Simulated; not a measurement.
CH4 on monolayer 1T SnS2, one in a 2x2 cell, energies for each (47.5 Å²). Energies are against CH4(g), without zero-point or thermal terms; each row is named by its start.

Host crystal: monolayer 1T SnS2, with a band gap (PBE, scalar-relativistic without spin-orbit coupling).

Level of theory: PBE with D3(BJ) dispersion (plane waves to 420 eV, PAW).

Set-up: 17 atoms; mesh 3x3x1; 0.01 eV smearing; dipole correction on; 1 atoms held, the rest relaxed; each run with such symmetry as its start has; no spin, no spin-orbit, no U.

A negative adsorption energy means that the adsorbate is more stable on the surface than in its reference. Heights count from the host atoms within 0.3 Å of the top one.

| starting site | E_ads (eV) | height (Å) | nearest host atom (Å) | bonded to | change of the vacuum step (eV) | lateral drift (Å) |
|---|---|---|---|---|---|---|
| top S | -0.10 | 3.59 | S 3.60 | none within bonding distance | -0.03 | 0.0 |
| over Sn at depth 1.5 Å | -0.13 | 3.22 | S 3.85 | none within bonding distance | -0.05 | 0.0 |
| hollow S-S-S over S at depth 3.0 Å | -0.13 | 3.22 | S 3.87 | none within bonding distance | -0.04 | 0.0 |
| bridge S-S (span 3.7 Å) | -0.13 | 3.25 | S 3.66 | none within bonding distance | -0.04 | 0.2 |
